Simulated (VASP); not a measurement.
KF: stress against strain

KF (rock salt, Fm-3m, 19.909 Å³/atom and stress up to 0.02 GPa in the relaxed cell, cube axes along x, y and z) under an equal strain ε along x and y, with z held. PBE in VASP (plane waves, PAW), 600 eV, 10×10×10 Γ-centred mesh, Gaussian smearing 0.05 eV; ions are relaxed, or left where forces stay under 0.02 eV/Å, within the symmetry of each cell. Stress is positive for a compressed cell.

Here s stands for strain and y for stress xx.

| strain (%) | stress xx (GPa) |
|---|---|
| -1.50 | 1.23 |
| -1.00 | 0.78 |
| -0.50 | 0.37 |
| 0.00 | -0.02 |
| 0.50 | -0.38 |
| 1.00 | -0.71 |
| 1.50 | -1.02 |
| 3.00 | ? |

Using a straight line, estimate the missing y at s = 3.00 from the other rows, showing the fit.

Means: s 0, y 0.036. About the means, the sum of products is -5.2400 and the sum of squares of s is 7.0000; the slope is their ratio. Least squares gives y = 0.036 - 0.7486·s. Residuals (row less fit): 0.071, -0.005, -0.040, -0.056, -0.042, 0.003, 0.067; standard error 0.057 (degrees of freedom: 5). The slope gives the elastic constants C11 + C12 = 75 ± 2 GPa (± standard error of the fit, which holds the terms cut off). At the withheld row, y = 0.036 - 0.7486 × 3.0 = -2.210 GPa. The calculation gives -1.82 GPa, 0.390 GPa above the prediction (12.8 % of the range of y in the table). The row lies outside the fitted rows, so this is an extrapolation. From the scatter of the fitted rows alone, a prediction at this place has a standard error of 0.088 GPa, so the miss is 4.4 times that.

A polynomial of degree 2 through the 12 other runs of the series gives -1.78 there, so most of the miss is curvature that the fit leaves out. Rows are the converged runs of the series near zero and its far end, less any whose ions stayed unrelaxed beside relaxed ones; series whose fitted rows scatter by over a few per cent of the range, as at a crossing or softening among them, aren't shown in this form. Most that stay on the fit to the last digits aren't either.
